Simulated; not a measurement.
## PbTiO3: pressure series

Take PbTiO3 (space group P4mm, No. 99; a = 3.8419 Å, c = 4.4871 Å) as the base.

Cell and atoms are relaxed at each pressure.

Method: r2SCAN (PAW; 500 eV plane waves; no spin-orbit coupling).

For the base:

- Band gap = 2.15 eV

Question: The aim is a band gap between 1.62 eV and 1.76 eV. Which of these changes reaches it?
A. pressure 7 GPa
B. pressure 3 GPa
C. pressure −1 GPa
D. pressure 50 GPa
E. pressure 30 GPa

Answer: E, pressure 30 GPa. It gives 1.70 eV; pressure 3 GPa gives 2.02 eV; pressure 7 GPa gives 1.94 eV; pressure −1 GPa gives 2.20 eV; pressure 50 GPa gives 1.53 eV. Changes not listed may reach it too

Spin-orbit coupling, missing from the scalar runs, can matter with Pb. Load acts through the strain it causes; cell and atoms are relaxed under it. Whether these cells are dynamically stable was not tested. Competing high-pressure phases were not computed. All final runs are without spin polarisation. Along this pressure series the structure jumps between pressure 30 GPa and pressure 50 GPa; cells beyond that are another form of it.
